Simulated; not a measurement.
Consider a periodic stack without vacuum, tetragonal MoSi2 (0 0 1) on Si0.5Ge0.5, ordered in pairs of (001) planes (0 0 1), B on 5 of 5 substrate sites at each interface (film strained to the substrate, started from cuts of the bulks and a machine-learned relaxation; slabs Ge20B10Si30 and Mo32Si64, which can lie off the formulas): substrate slab Ge20B10Si30, film Mo32Si64, surface cells [[-3, -2], [1, -1]] and [[-2, 2], [-2, -2]], film strained by -2.7 and -2.6 %, outermost planes Ge/Ge and Si/Si as cut, which need not be the usual terminations and can put a slab off its formula. Its start:

```xyz
156
Lattice="8.8524 0.0000 -0.0070 -0.0097 8.8597 0.0159 -2.5351 -0.0868 33.0730" Properties=species:S:1:pos:R:3 pbc="T T T"
Ge     6.9706     3.7703     4.8531
Ge     5.1701     7.2005     4.7681
Ge     3.4888     1.9388     4.9092
Ge     1.7360     5.6092     4.8262
Ge    -0.1410     0.2631     4.9181
B      5.4089     2.5648     1.2441
B      3.4075     5.1702     0.4054
B      1.6667     1.6132     1.4614
B      0.1532     4.9640     1.3483
B      7.0880     8.1289     1.1712
Ge     6.9835     3.5911    10.5627
Ge     5.3058     7.1786    10.5017
Ge     3.5072     1.8773    10.5200
Ge     1.7253     5.4293    10.5105
Ge     0.0451     0.1188    10.5705
Ge     5.2940     2.7753     6.3744
Ge     3.5025     6.3298     6.3702
Ge     1.7093     1.0406     6.3827
Ge    -0.0157     4.6010     6.3096
Ge     6.9498     8.0584     6.3301
B      7.1076     3.4419    15.7017
B      5.4829     6.7851    15.4874
B      3.6786     0.9196    16.0188
B      1.7206     5.7400    15.5250
B      0.1441     0.2280    15.5219
Ge     5.2300     2.6546    12.0878
Ge     3.5510     6.2451    11.9718
Ge     1.8185     1.0262    12.0904
Ge    -0.0543     4.5342    11.9851
Ge     7.0812     8.0308    11.9996
Si     6.1564     0.8711     2.0261
Si     4.4140     4.2090     2.0029
Si     2.2776     8.7472     2.1747
Si     0.6922     3.1695     2.1833
Si     7.8738     6.4648     2.0995
Si     6.0607     5.4440     3.3102
Si     4.3034     0.1940     3.4143
Si     2.6038     3.7431     3.5121
Si     0.7639     7.4386     3.4798
Si     7.8267     1.9987     3.4287
Si     6.1679     0.9785     7.7841
Si     4.3846     4.5443     7.7814
Si     2.6065     8.1015     7.7867
Si     0.8223     2.8147     7.7891
Si     7.9190     6.3217     7.7639
Si     6.1742     5.3825     9.0987
Si     4.3928     0.1021     9.0963
Si     2.6168     3.6547     9.1008
Si     0.8409     7.2148     9.1038
Si     7.9399     1.8639     9.1242
Si     6.2050     0.8625    13.4664
Si     4.3803     4.4978    13.4583
Si     2.7100     8.0083    13.4128
Si     0.8656     2.8622    13.4648
Si    -0.9368     6.2550    13.4759
Si     6.2735     5.0832    14.8035
Si     4.6323    -0.4055    14.8295
Si     2.4569     4.0985    14.8220
Si     0.8055     7.3328    14.7234
Si    -0.8723     1.8446    14.7638
Mo     3.8103     4.1297    22.6910
Mo    -0.5828     4.1636    23.0290
Mo     1.5430     1.9514    23.1653
Mo     3.8101     8.5859    23.1229
Mo     5.9471     1.9016    22.5647
Mo    -0.6193     8.5995    22.7230
Mo     1.5789     6.3846    22.6643
Mo     6.0120     6.3482    23.1666
Si     3.9718     2.0819    24.3258
Si    -0.8802     1.8759    24.1278
Si     1.4765     8.4485    24.2940
Si     3.6492     6.2142    24.1676
Si     6.1308     8.7460    24.3040
Si    -0.4669     6.4819    24.2932
Si     1.7292     4.3162    24.2915
Si     5.9641     3.9257    24.1646
Si     3.6932     4.4316    17.3480
Si    -0.7118     4.0323    17.3771
Si     1.7580     1.0010    16.5337
Si     3.8047     8.2324    17.3247
Si     6.3637     2.1692    17.2029
Si    -0.6338     8.8694    17.3814
Si     1.8660     6.3836    17.3714
Si     5.7854     6.3087    17.3533
Mo     3.8989     1.9664    17.9659
Mo    -0.5892     1.9804    18.9840
Mo     1.5837     8.5369    18.7854
Mo     3.8093     6.3468    19.0559
Mo     6.0206     8.6309    18.6686
Mo    -0.6140     6.4137    18.3297
Mo     1.5501     4.1746    18.7179
Mo     5.9280     4.1818    18.8127
Si     3.7257     3.8492    20.0427
Si    -0.6504     4.4183    19.9956
Si     1.9542     1.9434    19.6931
Si     3.8076     8.9801    19.8471
Si     5.7640     1.8998    19.9585
Si    -0.6625     8.4040    20.0732
Si     1.3539     6.3143    20.0915
Si     6.2670     6.4570    19.9420
Si     3.5434     1.8136    21.6019
Si    -0.4717     2.0522    21.4935
Si     1.7247     8.7763    21.4934
Si     3.9749     6.5157    21.5531
Si     5.8970     8.4024    21.4856
Si    -0.7904     6.3014    21.6155
Si     1.5220     3.9553    21.4393
Si     6.1119     4.3218    21.4707
Mo     3.8834     4.1342    31.2152
Mo    -0.4562     3.9920    31.3984
Mo     1.6126     1.7707    30.9693
Mo     3.7589     8.5881    31.1056
Mo     6.0759     1.9029    31.4497
Mo    -0.6641     8.2679    31.7706
Mo     1.7332     6.2936    31.9138
Mo     6.0971     6.3627    31.1583
Si     3.7342     1.8660    32.5820
Si    -0.3713     1.7802    32.6694
Si     1.6801     8.7397    32.6864
Si     4.0724     6.6360    32.7873
Si     5.8080     8.5590    32.7092
Si    -0.9333     5.8790    33.1261
Si     1.8785     3.5076    32.7491
Si     6.0248     4.1994    32.5707
Si     3.9880     4.3205    25.8479
Si    -0.7277     3.9332    25.7119
Si     1.4578     1.8884    25.7362
Si     3.7649     8.4398    25.7179
Si     6.2409     2.0839    25.8575
Si    -0.5759     8.7582    25.7479
Si     1.7835     6.4212    25.7489
Si     5.8314     6.2134    25.7509
Mo     3.8761     1.9563    26.9185
Mo    -0.5596     1.8987    27.4218
Mo     1.6134     8.5849    27.1238
Mo     3.8023     6.3872    27.4038
Mo     6.0182     8.5733    26.9540
Mo    -0.6362     6.3133    26.8427
Mo     1.6161     4.1537    26.9373
Mo     6.0976     4.1597    27.3824
Si     3.7177     4.0477    28.5444
Si    -0.4196     4.2774    28.5896
Si     1.7885     2.0211    28.4287
Si     3.8819     8.7176    28.4850
Si     5.9695     1.8035    28.5707
Si    -0.6537     8.3241    28.4180
Si     1.3668     6.3295    28.4335
Si     6.2213     6.5000    28.5476
Si     3.9386     1.9688    29.8745
Si    -0.7113     1.5695    30.0097
Si     1.3860     8.1793    30.1239
Si     3.6282     6.3269    29.9901
Si     6.2233     8.6305    30.0794
Si    -0.2752     6.2688    30.3051
Si     1.6325     4.4438    30.0625
Si     6.1977     4.0734    29.9652
```

The start was prepared with a machine-learned potential, and the result is one local minimum, with the in-plane cell held and forces under 0.04 eV/Å; the film can end far from its bulk form.

Method: PBE (plane waves to 420 eV, PAW). Spin–orbit coupling is left out; the runs are not spin-polarised; PBE gaps are too small against experiment. Its k-point mesh 3×3×1, Fermi–Dirac width 0.05 eV.

Q: Predict the relaxed interface.

A: The interface area comes out as 78.4 Å² and the period is 31.65 Å. The heights between the nearest atoms of the two slabs at the two interfaces comes out as 0.33 and -0.35 Å and the B–Si contacts across the interfaces within 1.22 times the sum of covalent radii comes out as 19, mean 2.04 Å. The B–Mo contacts across the interfaces within 1.22 times the sum of covalent radii comes out as 11, mean 2.56 Å, the Si–Si contacts across the interfaces within 1.22 times the sum of covalent radii comes out as 6, mean 2.46 Å and the Mo–Si contacts across the interfaces within 1.22 times the sum of covalent radii comes out as 1, mean 3.23 Å.
